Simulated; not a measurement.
Rock-salt NbN (cubic form), treated with r²SCAN (PAW).

Run with plane-wave cutoff 600 eV, 26×26×26 k mesh, Fermi–Dirac smearing of 0.0857 eV, no spin polarisation, scalar-relativistic PAW data made under PBE.

Computed at the level's own relaxed cell.

Hill averages of the elastic tensor: K = 322.9 GPa, G = 137.8 GPa. Volume 10.730 Å³/atom, mean atomic mass 53.457 u.

Question: Work out the density, the sound velocities of a polycrystal and the elastic Debye temperature, and Pugh's ratio at this level.

Answer: ρ = 1.66054 × 53.457/10.730 = 8.273 g/cm³. v_l = √[(K + 4G/3)/ρ] = 7.826 km/s and v_t = √(G/ρ) = 4.081 km/s. The mean follows from 3/v_m³ = 1/v_l³ + 2/v_t³: v_m = 4.566 km/s. Θ_D = (ħ/k_B) v_m (6π²/V)^(1/3) = 76.38 K Å s/km × 4.566 × 1.7672 Å⁻¹ = 616 K, counting all atoms of the cell. K/G = 2.34, to be set beside Pugh's rough bound of 1.75 between brittle and ductile metals.

Note: symmetry holds this phase in the static calculation, where it need not be a minimum.

The program is a quantum-chemistry and plane-wave code.
